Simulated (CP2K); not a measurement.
A self-consistent single point of HfNi (P1, 4 atoms in the cell) with CP2K.

Computed with LDA (Pade form), GPW, DZVP-MOLOPT-SR-GTH basis, GTH-PADE potentials (GTH_POTENTIALS) in CP2K.

```yaml
crystal:
  lattice:
    - [5.17100, 0.00000, 0.00000]
    - [-4.17971, 3.04454, 0.00000]
    - [0.00000, 0.00000, 4.03489]
  atoms:
    - { symbol: Hf, position: [0.85959, 0.13978, 0.74521] }
    - { symbol: Hf, position: [0.14608, 0.86198, 0.24918] }
    - { symbol: Ni, position: [0.57669, 0.40886, 0.75596] }
    - { symbol: Ni, position: [0.41764, 0.58938, 0.24965] }
```

Reference input (self-consistent single point, DFT PBEsol, GPW, DZVP-MOLOPT-SR-GTH basis, GTH-PBE potentials (GTH_POTENTIALS)): CUTOFF = 600 Ry; REL_CUTOFF = 40 Ry; SMEAR/METHOD = FERMI_DIRAC; ELECTRONIC_TEMPERATURE = 1160.45 K; KPOINTS/SCHEME = MONKHORST-PACK 6 6 5; GAMMA_CENTERED = T; XC_FUNCTIONAL = PBE:PBESOL; Hf/BASIS_SET = DZVP-MOLOPT-SR-GTH; Hf/POTENTIAL = GTH-PBE-q12; Ni/BASIS_SET = DZVP-MOLOPT-SR-GTH; Ni/POTENTIAL = GTH-PBE-q18; METHOD = GPW. This run's input differs from it in these lines:

```diff
@@ -43,6 +43,3 @@
     &XC
-      &XC_FUNCTIONAL
-        &PBE
-          PARAMETRIZATION PBESOL
-        &END PBE
+      &XC_FUNCTIONAL PADE
       &END XC_FUNCTIONAL
@@ -79,3 +76,3 @@
       BASIS_SET DZVP-MOLOPT-SR-GTH
-      POTENTIAL GTH-PBE-q12
+      POTENTIAL GTH-PADE-q12
     &END KIND
@@ -83,3 +80,3 @@
       BASIS_SET DZVP-MOLOPT-SR-GTH
-      POTENTIAL GTH-PBE-q18
+      POTENTIAL GTH-PADE-q18
     &END KIND
```

Log, with long lists cut:

```
 SCF WAVEFUNCTION OPTIMIZATION

  Step     Update method      Time    Convergence         Total energy    Change
     1 NoMix/Diag. 0.20E+00      -     1.83769471      -439.0533612207 -4.39E+02
     2 Broy./Diag. 0.20E+00      -     0.32718463      -429.1300266153  9.92E+00
     3 Broy./Diag. 0.20E+00      -     0.16178128      -443.8422263675 -1.47E+01
     4 Broy./Diag. 0.20E+00      -     0.13588200      -436.9458875779  6.90E+00
     5 Broy./Diag. 0.20E+00      -     0.09172550      -441.1851500604 -4.24E+00
     6 Broy./Diag. 0.20E+00      -     0.01658127      -437.3096435606  3.88E+00
   [... 8 lines left out ...]
    15 Broy./Diag. 0.20E+00      -     0.00000253      -437.7521335246 -4.34E-05
    16 Broy./Diag. 0.20E+00      -     0.00000052      -437.7521390850 -5.56E-06
    17 Broy./Diag. 0.20E+00      -     0.00000053      -437.7521471841 -8.10E-06
    18 Broy./Diag. 0.20E+00      -     0.00000009      -437.7521498405 -2.66E-06
  *** SCF run converged in    18 steps ***

  Overlap energy of the core charge distribution:               0.00000000002216
  Self energy of the core charge distribution:               -667.35567882506041
  Core Hamiltonian energy:                                    177.39903640779610
  Hartree energy:                                              97.59123534585841
  Exchange-correlation energy:                                -45.38363708951228
  Electronic entropic energy:                                  -0.00310567964407
  Fermi energy:                                                 0.42266974411865

  Total energy:                                              -437.75214984054770
  Total energy (extrapolated to T->0):                       -437.75059700072569

   [... lines left out ...]

 STRESS| Analytical stress tensor [bar]
 STRESS|                        x                   y                   z
 STRESS|      x       -1.57323798437E+05   9.60028861620E+03  -4.28630403800E+01
 STRESS|      y        9.60028861620E+03  -1.30692110036E+05  -2.30117900840E+02
 STRESS|      z       -4.28630403800E+01  -2.30117900840E+02  -1.56793109996E+05
 STRESS| 1/3 Trace                                            -1.48269672823E+05
```

The run converged in 18 iterations. Against the reference run the pressure goes from -2.29 to -14.83 GPa and the largest force goes from 0.310 to 0.442 eV/Å.

The starting cell comes from a database of computed structures (which also holds hypothetical and non-ambient phases and stackings), without a prior relaxation at this level. Its atoms were displaced at random from the sites of space group no. 63. Spin polarisation is off. Values carry the incompleteness of an atom-centred basis. With a pressure of about -15 GPa the cell is away from its equilibrium volume at this level.

Cost on one core of a shared machine: roughly 2 min.
